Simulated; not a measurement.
System: rutile NiF2. Method: PBE-D3(BJ) (plane waves, PAW).

Numerical settings: plane-wave cutoff 520 eV, 8×8×12 k mesh (along the axes of the cell as run), Fermi–Dirac smearing 0.01 eV, spin-polarised with parallel moments, scalar-relativistic PAW data made under PBE.

Cell (relaxed at this level):

```
CELL_PARAMETERS angstrom
      4.67900     0.00000     0.00000
      0.00000     4.67900     0.00000
      0.00000     0.00000     3.11506
ATOMIC_POSITIONS crystal
  Ni 0.00000 0.00000 0.00000
  Ni 0.50000 0.50000 0.50000
  F  0.30416 0.30416 0.00000
  F  0.80416 0.19584 0.50000
  F  0.19584 0.80416 0.50000
  F  0.69584 0.69584 0.00000
```
Starting moments (μB, in the order of the record's atoms Ni Ni F F F F): 2.0 2.0 0.0 0.0 0.0 0.0.

Question: Give the computed bulk modulus B0, band gap and pressure derivative B′ of the bulk modulus.

Answer: 
* **bulk modulus B0**: 112 GPa
* **band gap**: 0.79 eV (direct)
* **pressure derivative B′ of the bulk modulus**: 5.1

Note: the magnetic order was assumed, not searched for or taken from measurement; without U or exact exchange, gaps and moments of open d shells tend to come out too small; the bulk modulus comes from volumes at which shape and atoms were relaxed.
